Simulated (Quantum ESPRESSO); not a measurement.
Output of a Quantum ESPRESSO run (abridged):

```
     G-vector sticks info
     --------------------
     sticks:   dense  smooth     PW     G-vecs:    dense   smooth      PW
     Sum        1597    1597    463                42087    42087    6567

     bravais-lattice index     =            2
     lattice parameter (alat)  =      12.0287  a.u.
     unit-cell volume          =     435.1103 (a.u.)^3
     number of atoms/cell      =            2
     number of atomic types    =            2
     number of electrons       =        28.00
     number of Kohn-Sham states=           18
     kinetic-energy cutoff     =      80.0000  Ry
     charge density cutoff     =     320.0000  Ry
     scf convergence threshold =      1.0E-10
     mixing beta               =       0.7000
     number of iterations used =            8  plain     mixing
     Exchange-correlation= SLA  PW   NOGX NOGC
                           (   1   4   0   0   0   0   0)

     crystal axes: (cart. coord. in units of alat)
               a(1) = (  -0.500000   0.000000   0.500000 )
               a(2) = (   0.000000   0.500000   0.500000 )
               a(3) = (  -0.500000   0.500000   0.000000 )

     reciprocal axes: (cart. coord. in units 2 pi/alat)
               b(1) = ( -1.000000 -1.000000  1.000000 )
               b(2) = (  1.000000  1.000000  1.000000 )
               b(3) = ( -1.000000  1.000000 -1.000000 )

     ./Ga.upf
     Pseudo is Norm-conserving + core correction, Zval = 13.0
     Using radial grid of 1858 points,  6 beta functions with:

     ./Bi.upf
     Pseudo is Norm-conserving + core correction, Zval = 15.0
     Using radial grid of 1456 points,  8 beta functions with:

     atomic species   valence    mass     pseudopotential
     Ga               13.00    69.72300     Ga( 1.00)
     Bi               15.00   208.98040     Bi( 1.00)

     24 Sym. Ops. (no inversion) found

     point group T_d (-43m)
     there are  5 classes
   Cartesian axes

     site n.     atom                  positions (alat units)
         1        Ga     tau(   1) = (  -0.2500000   0.2500000   0.2500000  )
         2        Bi     tau(   2) = (   0.0000000   0.0000000   0.0000000  )

   Crystallographic axes

     site n.     atom                  positions (cryst. coord.)
         1        Ga     tau(   1) = (  0.2500000  0.2500000  0.2500000  )
         2        Bi     tau(   2) = (  0.0000000  0.0000000  0.0000000  )

     number of k points=    72  Gaussian smearing, width (Ry)=  0.0147
                       cart. coord. in units 2pi/alat
        k(    1) = (   0.0000000   0.0000000   0.0000000), wk =   0.0011574
        k(    2) = (  -0.0833333   0.0833333  -0.0833333), wk =   0.0092593
        k(    3) = (  -0.1666667   0.1666667  -0.1666667), wk =   0.0092593
   [... 69 lines left out ...]

     Dense  grid:    42087 G-vectors     FFT dimensions: (  50,  50,  50)

     Initial potential from superposition of free atoms

     starting charge      27.9973, renormalised to      28.0000

     Self-consistent Calculation

     iteration #  1     ecut=    80.00 Ry     beta= 0.70
     Davidson diagonalization with overlap

---- Real-time Memory Report at c_bands before calling an iterative solver
           168 MiB given to the printing process from OS
           136 MiB allocation reported by mallinfo(arena+hblkhd)
------------------
     ethr =  1.00E-02,  avg # of iterations =  3.9

     Threshold (ethr) on eigenvalues was too large:
     Diagonalizing with lowered threshold

     Davidson diagonalization with overlap

---- Real-time Memory Report at c_bands before calling an iterative solver
           174 MiB given to the printing process from OS
           144 MiB allocation reported by mallinfo(arena+hblkhd)
------------------
     ethr =  6.14E-05,  avg # of iterations =  4.2

     total energy              =    -316.06685275 Ry
     estimated scf accuracy    <       0.01927465 Ry

     iteration #  2     ecut=    80.00 Ry     beta= 0.70
     Davidson diagonalization with overlap

---- Real-time Memory Report at c_bands before calling an iterative solver
           179 MiB given to the printing process from OS
           149 MiB allocation reported by mallinfo(arena+hblkhd)
------------------
     ethr =  6.88E-05,  avg # of iterations =  2.0

     total energy              =    -316.06814809 Ry
     estimated scf accuracy    <       0.00100546 Ry

     iteration #  3     ecut=    80.00 Ry     beta= 0.70
     Davidson diagonalization with overlap

---- Real-time Memory Report at c_bands before calling an iterative solver
           179 MiB given to the printing process from OS
           150 MiB allocation reported by mallinfo(arena+hblkhd)
------------------
     ethr =  3.59E-06,  avg # of iterations =  3.5

     total energy              =    -316.06829196 Ry
     estimated scf accuracy    <       0.00010338 Ry

   [... 2 blocks of this kind left out ...]

     iteration #  6     ecut=    80.00 Ry     beta= 0.70
     Davidson diagonalization with overlap

---- Real-time Memory Report at c_bands before calling an iterative solver
           180 MiB given to the printing process from OS
           154 MiB allocation reported by mallinfo(arena+hblkhd)
------------------
     ethr =  7.17E-10,  avg # of iterations =  3.3

     total energy              =    -316.06831992 Ry
     estimated scf accuracy    <          6.1E-09 Ry

     iteration #  7     ecut=    80.00 Ry     beta= 0.70
     Davidson diagonalization with overlap

---- Real-time Memory Report at c_bands before calling an iterative solver
           182 MiB given to the printing process from OS
           155 MiB allocation reported by mallinfo(arena+hblkhd)
------------------
     ethr =  2.20E-11,  avg # of iterations =  2.9

     End of self-consistent calculation

          k = 0.0000 0.0000 0.0000 (  5209 PWs)   bands (ev):

   -14.9677 -14.9677 -14.9677 -14.9324 -14.9324  -7.5147  -7.5147  -7.5147
    -7.4771  -7.4771  -4.6425   5.6372   7.6925   7.6925   7.6925  10.3638
    10.3638  10.3638

     occupation numbers
     1.0000   1.0000   1.0000   1.0000   1.0000   1.0000   1.0000   1.0000
     1.0000   1.0000   1.0000   1.0000   0.1580   0.1580   0.1580   0.0000
     0.0000   0.0000

          k =-0.0833 0.0833-0.0833 (  5185 PWs)   bands (ev):

   -14.9677 -14.9672 -14.9672 -14.9323 -14.9323  -7.5175  -7.5140  -7.5140
    -7.4773  -7.4773  -4.5853   5.1378   7.5766   7.5766   7.8428  10.4757
    10.5185  10.5185

     occupation numbers
     1.0000   1.0000   1.0000   1.0000   1.0000   1.0000   1.0000   1.0000
     1.0000   1.0000   1.0000   1.0000   0.4274   0.4274   0.0195   0.0000
     0.0000   0.0000

   [... 70 blocks of this kind left out ...]

     the Fermi energy is     7.5507 ev

!    total energy              =    -316.06831992 Ry
     estimated scf accuracy    <          9.3E-11 Ry
     smearing contrib. (-TS)   =      -0.00030409 Ry
     internal energy E=F+TS    =    -316.06801583 Ry

     The total energy is F=E-TS. E is the sum of the following terms:
     one-electron contribution =    -149.66916057 Ry
     hartree contribution      =      93.17453902 Ry
     xc contribution           =     -83.39597436 Ry
     ewald contribution        =    -176.17741992 Ry

     convergence has been achieved in   7 iterations

     Forces acting on atoms (cartesian axes, Ry/au):

     atom    1 type  1   force =    -0.00000000   -0.00000000    0.00000000
     atom    2 type  2   force =     0.00000000    0.00000000   -0.00000000

     Total force =     0.000000     Total SCF correction =     0.000000

          total   stress  (Ry/bohr**3)                   (kbar)     P=      -20.48
  -0.00013923   0.00000000  -0.00000000          -20.48        0.00       -0.00
   0.00000000  -0.00013923  -0.00000000            0.00      -20.48       -0.00
  -0.00000000   0.00000000  -0.00013923           -0.00        0.00      -20.48

   JOB DONE.
```

Q: What input produced this log?

A: Other spellings and defaults could give the same log, and not every line can be read from it. The input that was run (DFT, LDA (PW92), plane waves, PseudoDojo standard norm-conserving (LDA) pseudopotentials):

```fortran
&CONTROL
    calculation = 'scf'
    prefix = 'GaBi'
    outdir = './out'
    pseudo_dir = './'
    verbosity = 'high'
    tprnfor = .true.
    tstress = .true.
/
&SYSTEM
    ibrav = 2
    A = 6.3653300000
    nat = 2
    ntyp = 2
    ecutwfc = 80
    occupations = 'smearing'
    smearing = 'gaussian'
    degauss = 0.0147
/
&ELECTRONS
    conv_thr = 1e-10
    mixing_beta = 0.7
/
ATOMIC_SPECIES
Ga    69.7230  Ga.upf
Bi   208.9804  Bi.upf
ATOMIC_POSITIONS {angstrom}
Ga   -1.5913325000    1.5913325000    1.5913325000
Bi    0.0000000000    0.0000000000    0.0000000000
K_POINTS {automatic}
12 12 12  0 0 0
```

The starting cell comes from a database of computed structures (which also holds hypothetical and non-ambient phases and stackings), without a prior relaxation at this level.
